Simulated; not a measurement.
A bare CoAl wire along [100], square section, 5 atoms a period, off equilibrium:

```xyz
5
Lattice="14.0000 0.0000 0.0000 0.0000 14.0000 0.0000 0.0000 0.0000 2.8500" Properties=species:S:1:pos:R:3 pbc="T T T"
Al     5.5750     5.5750     1.4250
Al     5.5750     8.4250     1.4250
Co     7.0000     7.0000     0.0000
Al     8.4250     5.5750     1.4250
Al     8.4250     8.4250     1.4250
```

Computed with PBE (plane waves to 420 eV, PAW). Mesh 1×1×22. No spin polarisation, so a magnetic state wasn't tested. Isolated but for its images some 11 Å away. An idealised model, cut from the bulk lattice. Fermi–Dirac width 0.05 eV.

Q: What forces act on the atoms (eV/Å, in the order given)?

A: 
| atom | Fx | Fy | Fz |
|---|---|---|---|
| Al1 | -0.180 | -0.180 | 0.000 |
| Al2 | -0.180 | 0.180 | 0.000 |
| Co3 | 0.000 | 0.000 | 0.000 |
| Al4 | 0.180 | -0.180 | 0.000 |
| Al5 | 0.180 | 0.180 | 0.000 |
